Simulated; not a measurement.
The parent structure is AlSb in the zinc blende structure (space group F-43m, No. 216; a = 6.157 Å). Axes: x, y, z lie along the cube axes.

It is then changed as follows: tensile biaxial strain of 1.29 % in the plane normal to [110], as in epitaxy on a mismatched substrate; the out-of-plane cell vector and the atoms relax.

Levels (PAW, earlier PAW set): PBEsol (420 eV, no SOC); r2SCAN (500 eV, scalar-relativistic without spin-orbit coupling); HSE06 (420 eV, no SOC); PBEsol+SOC (420 eV, with spin-orbit coupling); HSE06+SOC (420 eV, spin-orbit coupling included).

One geometry, relaxed with PBEsol, under each level:

The valence-band top lists the three highest levels at Γ (Kramers pairs under SOC), from the VBM.

```csv
level,band gap,lowest conduction level above the VBM at special points,valence-band top at Γ,electron mass,pressure
PBEsol,1.04 eV,R 1.04 eV; X 1.06 eV; T 1.06 eV; S 1.21 eV,"0.00, -0.14, -0.16 eV","1.6 mₑ along k, 0.11 mₑ across (at R)",-0.91 GPa
r2SCAN,1.39 eV,R 1.47 eV; X 1.40 eV; T 1.41 eV; S 1.64 eV,–,"2.4 mₑ along k, 0.23 mₑ across (off the special points)",-0.43 GPa
HSE06,1.68 eV,R 1.71 eV; X 1.68 eV; T 1.69 eV; Γ 2.05 eV,–,–,–
PBEsol+SOC,0.88 eV,R 0.88 eV; X 0.89 eV; T 0.89 eV; S 1.04 eV,"0.00, -0.11, -0.74 eV","1.6 mₑ along k, 0.11 mₑ across (at R)",-0.92 GPa
HSE06+SOC,1.50 eV,R 1.53 eV; X 1.50 eV; T 1.51 eV; Γ 1.87 eV,"0.00, -0.12, -0.79 eV",–,–
```

A biaxial case was relaxed in a doubled cell and then solved in the primitive one. Single points use the geometry relaxed with PBEsol. Their cutoffs differ, which shifts pressures a little. HSE06 was sampled on its mesh, a few special points and the semilocal edge points, so its gap is an upper bound. Differences between runs with and without spin-orbit coupling are approximate. Spin-orbit coupling, missing from the scalar runs, can matter with Sb. Effective masses come from finite differences of ±0.01 Å⁻¹. Along k means along the line from Γ to the band edge. No phonon test of stability was made. Labels are those of the standard path for the cell's own space group.
